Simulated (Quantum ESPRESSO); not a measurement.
Output of a Quantum ESPRESSO run (abridged):

```
     Message from routine setup:
     using ibrav=0 with symmetry is DISCOURAGED, use correct ibrav instead
     G-vector sticks info
     --------------------
     sticks:   dense  smooth     PW     G-vecs:    dense   smooth      PW
     Sum        1353    1353    373               165121   165121   24679

     bravais-lattice index     =            0
     lattice parameter (alat)  =       6.6459  a.u.
     unit-cell volume          =    1320.2202 (a.u.)^3
     number of atoms/cell      =            6
     number of atomic types    =            2
     number of electrons       =        48.00
     number of Kohn-Sham states=           29
     kinetic-energy cutoff     =      95.0000  Ry
     charge density cutoff     =     380.0000  Ry
     scf convergence threshold =      1.0E-10
     mixing beta               =       0.4000
     number of iterations used =            8  plain     mixing
     Exchange-correlation= PBE
                           (   1   4   3   4   0   0   0)

     crystal axes: (cart. coord. in units of alat)
               a(1) = (   1.000000   0.000000   0.000000 )
               a(2) = (  -1.000000   1.000000   0.000000 )
               a(3) = (   0.000000   0.000000   4.497654 )

     reciprocal axes: (cart. coord. in units 2 pi/alat)
               b(1) = (  1.000000  1.000000 -0.000000 )
               b(2) = (  0.000000  1.000000  0.000000 )
               b(3) = (  0.000000 -0.000000  0.222338 )

     ./O.upf
     Pseudo is Norm-conserving + core correction, Zval =  6.0
     Using radial grid of  936 points,  5 beta functions with:

     ./Zr.upf
     Pseudo is Norm-conserving + core correction, Zval = 12.0
     Using radial grid of 1622 points,  6 beta functions with:

     atomic species   valence    mass     pseudopotential
     O                 6.00    15.99900     O ( 1.00)
     Zr               12.00    91.22400     Zr( 1.00)

      8 Sym. Ops. (no inversion) found

   Cartesian axes

     site n.     atom                  positions (alat units)
         1        O      tau(   1) = (   0.0000000   0.5000000   1.7060679  )
         2        O      tau(   2) = (   0.5000000   0.0000000   1.7060679  )
         3        O      tau(   3) = (   0.5000000   0.0000000   2.4297539  )
         4        O      tau(   4) = (   0.0000000   0.5000000   2.4297539  )
         5        Zr     tau(   5) = (   0.0000000   0.0000000   2.7915856  )
         6        Zr     tau(   6) = (  -0.5000000   0.5000000   2.0678997  )

     number of k points=    21  Fermi-Dirac smearing, width (Ry)=  0.0037
                       cart. coord. in units 2pi/alat
        k(    1) = (   0.0000000   0.0000000   0.0000000), wk =   0.0165289
        k(    2) = (   0.0000000   0.0909091   0.0000000), wk =   0.0661157
        k(    3) = (   0.0000000   0.1818182   0.0000000), wk =   0.0661157
   [... 18 lines left out ...]

     Dense  grid:   165121 G-vectors     FFT dimensions: (  45,  60, 192)

     Initial potential from superposition of free atoms

     starting charge      47.9953, renormalised to      48.0000

     negative rho (up, down):  4.735E-06 0.000E+00

     Self-consistent Calculation

     iteration #  1     ecut=    95.00 Ry     beta= 0.40
     Davidson diagonalization with overlap
     ethr =  1.00E-02,  avg # of iterations =  2.1

     total energy              =    -331.53386875 Ry
     estimated scf accuracy    <       7.94707827 Ry

     iteration #  2     ecut=    95.00 Ry     beta= 0.40
     Davidson diagonalization with overlap
     ethr =  1.00E-02,  avg # of iterations =  6.8

     total energy              =    -323.98822250 Ry
     estimated scf accuracy    <     276.18037222 Ry

     iteration #  3     ecut=    95.00 Ry     beta= 0.40
     Davidson diagonalization with overlap
     ethr =  1.00E-02,  avg # of iterations =  9.5

     total energy              =    -335.21858056 Ry
     estimated scf accuracy    <       0.36967108 Ry

   [... 17 blocks of this kind left out ...]

     iteration # 21     ecut=    95.00 Ry     beta= 0.40
     Davidson diagonalization with overlap
     ethr =  2.18E-13,  avg # of iterations =  6.0

     total energy              =    -335.30325608 Ry
     estimated scf accuracy    <          3.5E-10 Ry

     iteration # 22     ecut=    95.00 Ry     beta= 0.40
     Davidson diagonalization with overlap
     ethr =  2.18E-13,  avg # of iterations =  3.0

     End of self-consistent calculation

          k = 0.0000 0.0000 0.0000 ( 20689 PWs)   bands (ev):

   -50.1519 -47.9901 -28.3154 -28.0348 -28.0348 -26.3250 -25.9818 -25.9818
   -19.0525 -18.0925 -16.3546 -15.2004  -6.2579  -6.2579  -6.2303  -5.4807
    -3.3661  -3.3661  -2.0763  -2.0763  -1.9928  -0.7510  -0.2832   0.4679
     0.4679   1.2692   2.1891   2.6997   3.8675

          k = 0.0000 0.0909 0.0000 ( 20691 PWs)   bands (ev):

   -50.1506 -47.9883 -28.3121 -28.0599 -28.0333 -26.3144 -26.0270 -25.9801
   -19.0091 -18.0929 -16.3388 -15.2265  -6.2912  -6.2153  -6.0382  -5.4510
    -3.4240  -3.3461  -2.1790  -2.1117  -1.9099  -0.7371  -0.1931   0.3493
     0.3725   1.2393   2.1873   2.6233   3.7534

   [... 19 blocks of this kind left out ...]

     the Fermi energy is     0.1802 ev

!    total energy              =    -335.30325608 Ry
     estimated scf accuracy    <          8.4E-11 Ry
     smearing contrib. (-TS)   =      -0.00363654 Ry
     internal energy E=F+TS    =    -335.29961954 Ry

     The total energy is F=E-TS. E is the sum of the following terms:
     one-electron contribution =   -1548.53698733 Ry
     hartree contribution      =     782.40531920 Ry
     xc contribution           =     -73.39355501 Ry
     ewald contribution        =     504.22560360 Ry

     convergence has been achieved in  22 iterations

     Forces acting on atoms (cartesian axes, Ry/au):

     atom    1 type  1   force =     0.00000000    0.00000000    0.04400018
     atom    2 type  1   force =     0.00000000    0.00000000    0.04400018
     atom    3 type  1   force =     0.00000000    0.00000000    0.13261621
     atom    4 type  1   force =     0.00000000    0.00000000    0.13261621
     atom    5 type  2   force =     0.00000000    0.00000000   -0.13279709
     atom    6 type  2   force =     0.00000000   -0.00000000   -0.22043568

     Total force =     0.324458     Total SCF correction =     0.000037

          total   stress  (Ry/bohr**3)                   (kbar)     P=       -4.79
   0.00003558   0.00000000   0.00000000            5.23        0.00        0.00
   0.00000000   0.00003558   0.00000000            0.00        5.23        0.00
   0.00000000   0.00000000  -0.00016883            0.00        0.00      -24.84

   JOB DONE.
```

Task: Reconstruct the input of this run.

Result: Other spellings and defaults could give the same log, and not every line can be read from it. The input that was run (DFT, PBE, plane waves, PseudoDojo stringent norm-conserving (PBE) pseudopotentials):

```fortran
&control
 calculation = 'scf'
 prefix = 'pwscf'
 outdir = './work'
 pseudo_dir = './'
 tprnfor = .true.
 tstress = .true.
/
&system
 ibrav = 0
 nat = 6
 ntyp = 2
 ecutwfc = 95
 occupations = 'smearing'
 smearing = 'fermi-dirac'
 degauss = 0.0036749
/
&electrons
 conv_thr = 1.0d-10
 mixing_beta = 0.4
/
ATOMIC_SPECIES
O     15.9990  O.upf
Zr    91.2240  Zr.upf
CELL_PARAMETERS angstrom
   3.5168560000     0.0000000000     0.0000000000
  -3.5168560000     3.5168560000     0.0000000000
   0.0000000000     0.0000000000    15.8176000000
ATOMIC_POSITIONS crystal
O     0.5000000000    0.5000000000    0.3793240000
O     0.5000000000    0.0000000000    0.3793240000
O     0.5000000000    0.0000000000    0.5402270000
O     0.5000000000    0.5000000000    0.5402270000
Zr    0.0000000000    0.0000000000    0.6206760000
Zr    0.0000000000    0.5000000000    0.4597730000
K_POINTS automatic
11 11 1  0 0 0
```

The starting cell comes from a database of computed structures (which also holds hypothetical and non-ambient phases and stackings), without a prior relaxation at this level. The slab is cut from that crystal, and its faces are unrelaxed. Its lattice was rescaled in the plane by a random factor within 2.5 % of one. Spin polarisation is off, though cut faces can carry moments; the slab shows no gap. The two faces of this cut differ, and no dipole correction was used. Forces in this geometry exceed 1 eV/Å.
